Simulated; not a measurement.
# A computed series for LiCoO2: pressure series

The reference is LiCoO$_{2}$ (space group P6_3mc, No. 186; a = 2.802 Å, c = 9.384 Å; non-magnetic; a cell from a computed database, its experimental status unchecked).

Cell and atoms are relaxed at each pressure.

The values are results of an electronic-structure code, PBEsol, PAW, cutoff 420 eV, without spin-orbit coupling, not measurements.

```json
[
 {"pressure (GPa)": "-2", "volume per atom (Å³/atom)": "8.087"},
 {"pressure (GPa)": "-1", "volume per atom (Å³/atom)": "8.030"},
 {"pressure (GPa)": "0", "volume per atom (Å³/atom)": "7.977"},
 {"pressure (GPa)": "0.7", "volume per atom (Å³/atom)": "7.940"},
 {"pressure (GPa)": "1.5", "volume per atom (Å³/atom)": "7.899"},
 {"pressure (GPa)": "3", "volume per atom (Å³/atom)": "7.825"},
 {"pressure (GPa)": "5", "volume per atom (Å³/atom)": "?"},
 {"pressure (GPa)": "7.5", "volume per atom (Å³/atom)": "7.624"},
 {"pressure (GPa)": "10", "volume per atom (Å³/atom)": "7.523"}
]
```

**Question.** Fit the third-order Birch–Murnaghan form P(V) = (3B₀/2)[(V₀/V)^(7/3) − (V₀/V)^(5/3)]·[1 + (3/4)(B₀′ − 4)((V₀/V)^(2/3) − 1)] (squares taken in P) to the rows shown and predict the withheld row.

**Answer.** Least squares on the printed values gives V₀ = 7.977 Å³/atom, B₀ = 150 GPa, B₀′ = 4.4; this predicts 7.732 Å³/atom, and the run gives 7.732 Å³/atom, in agreement.

Load acts through the strain it causes; cell and atoms are relaxed under it. Stability against distortions was not tested. Competing high-pressure phases were not computed. Seeded moments were not kept for the base. No Hubbard U is applied. The final runs are not spin-polarised.
